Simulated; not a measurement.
Band offset of AlP/GaP (001) on Si by the potential line-up, from a (001) superlattice of 6 double layers of AlP and 6 of GaP (both in the zinc blende type), in-plane lattice that of Si strained by -2 %; the cell holds Al6P12Ga6. Offsets are the edge of GaP less that of AlP.

Levels used, each named beside its values: PBE (plane waves to 420 eV, PAW); HSE06 (plane waves to 420 eV, PAW); HSE06 with spin-orbit coupling (plane waves to 420 eV, PAW). Geometries and values that name no level are of the first. Values not marked SOC have no spin–orbit coupling; PBE gaps are too small against experiment. Its k-point mesh 6×6×1, Fermi–Dirac width 0.01 eV. HSE06 ran on meshes of its own (5×5×1, 5×5×4, 5×5×3); its edges and gaps are taken over the mesh and over extra points off it, mostly where PBE has its edges.

```
quantity (eV)                                          AlP    GaP
---------------------------------------------------  -----  -----
valence edge over the bulk's mean potential (HSE06)  2.494  3.309
conduction edge over the same (HSE06)                4.576  5.336
```

In the superlattice the mean electrostatic potential energy in GaP lies -0.255 eV against that in AlP (PBE).

Question: Work out the offsets and the type of alignment.

Answer: Valence: 3.309 − (2.494) + (-0.255) = +0.56 eV. Conduction: 5.336 − (4.576) + (-0.255) = +0.50 eV. The junction is type II (staggered).
